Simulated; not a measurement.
The reference is BeSe in the zinc blende structure (space group F-43m, No. 216; a = 5.129 Å). Axes: x, y, z lie along the cube axes.

The change: compressive biaxial strain of 0.65 % in the plane normal to [001], as in epitaxy on a mismatched substrate; the out-of-plane cell vector and the atoms relax.

Levels (PAW): PBEsol (420 eV, scalar-relativistic without spin-orbit coupling); PBEsol+SOC (420 eV, noncollinear with spin-orbit coupling).

The geometry is relaxed with PBEsol.

| Property | Value |
|---|---|
| PBEsol valence-band top at Γ | 0.00, 0.00, -0.07 eV |
| PBEsol lowest conduction level above the VBM at special points | X 2.40 eV; M 2.48 eV; S 3.71 eV; S₀ 3.71 eV |
| PBEsol smallest direct gap | 4.32 eV |

Problem. How does going to PBEsol+SOC change the valence-band top at Γ, lowest conduction level above the VBM at special points and smallest direct gap?

Solution. The valence-band top at Γ (three highest Kramers pairs, from the VBM) becomes 0.00, -0.04, -0.47 eV (PBEsol: 0.00, 0.00, -0.07 eV); the lowest conduction level above the VBM at special points goes from X 2.40 eV; M 2.48 eV; S 3.71 eV; S₀ 3.71 eV to X 2.25 eV; M 2.34 eV; S 3.55 eV; S₀ 3.55 eV; the smallest direct gap shrinks by 0.14 eV (4.32 eV → 4.18 eV).

Single points use the geometry relaxed with PBEsol. The spin-orbit shifts are approximate. No phonon test of stability was made. k-point labels follow each cell's own Brillouin zone.
